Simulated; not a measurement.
## Effect of biaxial strain +2.08 %, plane normal [111], relaxed out of plane on Pt

The parent structure is Pt in the fcc (Cu type) structure (space group Fm-3m, No. 225; a = 3.895 Å; relaxed with 0.1 eV smearing). Axes: x, y, z lie along the cube axes.

Now apply this change: biaxial strain +2.08 %, plane normal [111], relaxed out of plane (Cartesian); in-plane vectors clamped, the third vector and the atoms free.

Calculations: LDA (PAW; 420 eV plane waves; no SOC). Settings: 29×29×29 k-points, 0.1 eV Fermi–Dirac smearing.

The volume per atom grows by 0.27 Å³, from 14.78 Å³ to 15.05 Å³ and the shortest interatomic distance decreases by 0.0219 Å (2.754 Å → 2.733 Å). The energy rises by 14 meV/atom and the pressure (mean of the normal stresses, compression positive) goes from zero to -4.8 GPa. The band gap is still zero and the out-of-plane strain amounts to -2.26 %. The ratio −ε⊥/ε∥ amounts to 1.09 and the mean in-plane stress (compression positive) comes out as -7.2 GPa.

Whether these cells are dynamically stable was not tested. All final runs are without spin polarisation.
